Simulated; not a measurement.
Starting geometry of a relaxation of a model of amorphous Hf18O39Gd2, as a machine-learned potential (CHGNet) left it. It is a model cell: composition and starting density were chosen by hand, and all elements were melted together.

```
Gd2Hf18O39
1.0
    9.18018     0.00000     0.00000
    0.00000     9.18018     0.00000
    0.00000     0.00000     9.18018
Hf O Gd
18 39 2
Cartesian
  6.07878   2.40133   8.74097
  6.17165   7.38344   3.80456
  0.31678   0.41577   4.12848
  4.03768   5.29706   2.98022
  1.52146   3.71757   4.38766
  4.47336   7.93538   7.67729
  8.68706   4.21777   7.86849
  6.76776   1.39533   2.60790
  7.68814   4.91521   2.07178
  4.65779   4.65376   6.60349
  1.40243   6.82881   0.22633
  7.55062   8.07811   0.35045
  8.10954   7.03664   6.19921
  0.32660   1.44538   0.25628
  2.80379   3.40514   0.79878
  7.32910   3.90909   4.98053
  3.02839   1.60124   6.59591
  2.56622   7.44374   4.94502
  7.32247   0.99139   0.49966
  6.66025   3.39115   3.05771
  1.72184   1.52535   7.91236
  7.81498   8.49292   4.55758
  2.38497   5.54563   4.28758
  1.65556   1.70104   4.97009
  0.09750   4.04973   5.86604
  5.10693   1.85575   1.30813
  3.55037   6.34949   6.79968
  5.92317   7.24173   8.76998
  6.00772   3.00047   6.42169
  5.92784   7.61766   5.90117
  4.91354   0.89893   7.70333
  0.07519   4.04962   3.09847
  0.73934   7.80648   5.55284
  8.70952   6.47109   1.20274
  0.90943   3.64622   0.12289
  0.46084   6.12503   7.80453
  3.11807   3.47880   2.84576
  6.59794   8.43649   2.11404
  7.16191   5.23301   6.81221
  7.94915   1.90976   4.67988
  8.88665   1.11180   2.36659
  1.89771   8.59234   3.33652
  3.17327   3.52082   5.96003
  4.11368   7.33581   3.46084
  5.87349   5.84552   2.26548
  0.45908   8.61766   0.24656
  2.72569   5.51092   1.23672
  8.16336   2.25991   7.83222
  5.20248   4.98663   4.70911
  4.29207   3.61151   8.52374
  5.44113   0.60655   3.91561
  3.39733   8.89496   6.05357
  7.21543   4.05198   0.26603
  7.65209   5.90945   4.21444
  2.17374   1.56651   1.26720
  3.13052   8.01798   0.04390
  7.83333   8.51354   7.46950
  6.59673   0.72614   5.99322
  3.65837   0.08983   2.00875
```

The numbers are results of PBE, scalar-relativistic without spin-orbit coupling (plane waves to 420 eV, PAW), not measurements. Sampling: the zone centre alone; Fermi-Dirac width 0.01 eV; collinear spin, started from moments on atoms; no Hubbard U, moments started parallel, and no other order was tried (at the end a net moment of 14.0 μB). The cell may change its shape at fixed volume.

Cut-offs for bonds: Hf-Hf 3.34 Å, Hf-O 2.60 Å, Hf-Gd 3.83 Å, O-O 1.58 Å, O-Gd 2.88 Å, Gd-Gd 4.31 Å. Two cations that share two anions don't count as bonded, nor two that share one unless they lie closer than Hf-Hf 3.25 Å, Hf-Gd 3.72 Å, Gd-Gd 4.19 Å.

Task: What does the relaxation do?

Result: The energy falls by 15 meV/atom in 12 steps, and the largest force component goes from 0.46 to 0.016 eV/Å. The run converged. Stress components of up to 0.9 GPa stay. Mean coordination at one set of cut-offs (metal atoms count anions alone where O, N, F or Cl are present): Hf 6.17 to 6.17, O 3.21 to 3.21, Gd 7.00 to 7.00.

Task: Which 12 atoms move most, and how (Å, apart from the cell's own change and a common shift)?

Result: 
```csv
atom,dx,dy,dz
Hf15,0.21,-0.11,0.11
O38,-0.23,0.10,-0.07
O51,-0.16,0.16,-0.08
Gd58,-0.16,-0.07,-0.13
O21,0.02,-0.19,-0.03
O26,-0.08,0.16,-0.07
O35,0.14,-0.11,-0.05
O20,-0.11,0.09,-0.05
Hf1,0.05,0.00,-0.13
Hf8,-0.07,0.12,0.00
O28,0.08,-0.11,-0.04
O43,-0.07,0.03,0.10
```
